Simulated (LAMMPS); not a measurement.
An MD run on a melt made from Ni (fcc), 4000 atoms, at 1900 K and 0 GPa, brought to that temperature within a few picoseconds.

Method: classical MD, pair style eam, the elements' _u3.eam files (universal-3 set of Foiles, Baskes and Daw); code LAMMPS.

| Quantity | Value |
|---|---|
| state found | liquid |
| density | 7.4497 ± 0.0009 g/cm³ |
| volume per atom | 13.083 ± 0.002 Å³ |
| enthalpy per atom | -3.7073 ± 0.0002 eV |
| first peak of g(r) | 2.44 Å, height 2.7 |
| coordination number | 12.9 (counted to 3.46 Å) |
| most common Ni-Ni-Ni angle | in the 3° bin centred on 55.5° (mean of all 96°) |
| self-diffusion coefficient of Ni (not corrected for cell size; error set to 5 % at least) | (5.1 ± 0.3) × 10^-5 cm²/s |
| mean frequency of the velocity spectrum | 5.2 THz |
| cost | about 10 core-minutes (a rough figure) |

Potential: the _u3.eam files of the LAMMPS distribution; the Cu file's header cites Foiles et al, Phys Rev B, 33, 7983 (1986).

States go by the mean squared displacement: a species diffuses where it passes 1.5 Å², still rises and gives D over 1e-6 cm²/s; a crystal has left its structure where atoms lie 0.35 Å off their sites on average or a cubic box changes its shape by 3 %.

Uncertainties are statistical and leave out the potential's own error.

```
t (ps)  MSD (Å²)
------  --------
0.1000     0.364
0.2000     0.687
0.3000     0.979
0.4000      1.26
0.5000      1.55
0.6000      1.84
0.7000      2.13
0.8000      2.41
0.9000      2.70
1.100       3.27
1.300       3.86
1.500       4.44
1.700       5.02
2.000       5.88
2.300       6.77
2.700       7.93
3.200       9.40
3.700       10.9
4.300       12.6
5.000       14.7
5.800       17.1
6.800       20.1
7.900       23.3
9.200       27.2
10.70       31.6
12.50       37.0
14.50       42.9
16.90       50.0
19.60       58.1
22.80       68.0
26.60       79.6
30.90       93.1
36.00        109
```
